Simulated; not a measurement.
The reference is Ir in the fcc (Cu type) structure (space group Fm-3m, No. 225; a = 3.8716 Å; relaxed with 0.1 eV smearing). Axes: x, y, z lie along the cube axes.

Calculations: PBE, PAW, 420 eV (spin-orbit coupling left out).

For the base:

The volume per atom is 14.51 Å³.

It is then changed as follows: biaxial strain +2.00 %, plane normal [001], relaxed out of plane (Cartesian); in-plane vectors clamped, the third vector and the atoms free.

Problem. Estimate the effect on the volume per atom and in-plane stress.

Solution. The volume per atom increases by 0.35 Å³, from 14.51 Å³ to 14.86 Å³; the mean in-plane stress (compression positive) comes out as -11.4 GPa.

Whether these cells are dynamically stable was not tested. All final runs are without spin polarisation.
